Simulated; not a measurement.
We consider cubic perovskite CsCdF3, described by r²SCAN+SOC (plane waves, PAW).

Numerical settings: plane-wave cutoff 560 eV, 8×8×8 k mesh, Fermi–Dirac smearing 0.01 eV, PAW data made under PBE.

Energies at three volumes about the minimum:

| V (Å³/atom) | E − E_lowest (meV/atom) |
|---|---|
| 17.579 | 1.51 |
| 17.938 | 0.00 |
| 18.297 | 1.41 |

Question: Fit a parabola by hand: where is the minimum, what lattice constant follows, and what is the bulk modulus?

Answer: Slopes: (0.00 − 1.51)/(17.938 − 17.579) = -4.206 and (1.41 − 0.00)/(18.297 − 17.938) = 3.928 meV/Å³. Curvature E″ = 2 × (3.928 − (-4.206))/(18.297 − 17.579) = 22.657 meV/Å⁶. From the middle of the first interval, the slope vanishes at V0 = 17.7585 − (-4.206)/22.657 = 17.944 Å³/atom. B = V0 E″ = 17.944 × 22.657 meV/Å³ × 0.1602 GPa per meV/Å³ = 65.1 GPa. With 5 atoms in the cube, a = (5 × 17.944)^(1/3) = 4.477 Å. The full Birch–Murnaghan fit to all volumes gives V0 = 17.937 Å³/atom and B0 = 65.2 GPa.

Note: the relaxation could not lower the start's symmetry, so the cell can be a saddle point above a distorted one.
